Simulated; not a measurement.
# What O → S does to PbTiO3

Start from PbTiO₃ in the cubic perovskite structure (space group Pm-3m, No. 221; a = 3.920 Å).

Now apply this change: S takes the place of O on all its sites, then cell and atoms are relaxed.

Computed with PBEsol (PAW, no spin-orbit coupling), earlier PAW set. Γ-centred 10×10×10 mesh, Fermi–Dirac width 0.05 eV, for the changed cell.

| quantity | base | changed | shift |
|---|---|---|---|
| density | 8.36 g/cm³ | 5.60 g/cm³ | -2.754 g/cm³ |
| lattice parameter a | 3.920 Å | 4.704 Å | +0.784 Å |
| space group | Pm-3m (No. 221) | Pm-3m (No. 221) | – |
| shortest interatomic distance | 1.960 Å | 2.352 Å | +0.392 Å |
| band gap | 1.58 eV | zero | – |

With Pb present, leaving out spin-orbit coupling can change the band edges. No phonon test of stability was made. As relaxed here, TiPbS3 is a hypothetical phase, not in the database extracts checked. All final runs are without spin polarisation. Many cubic perovskites are stable only at high temperature; tilts and polar distortions were not tested. TiPbS3 has a high density of states at the Fermi level and may be magnetic at this level. This is not the structure that PbTiO3 has at room temperature and ambient pressure.
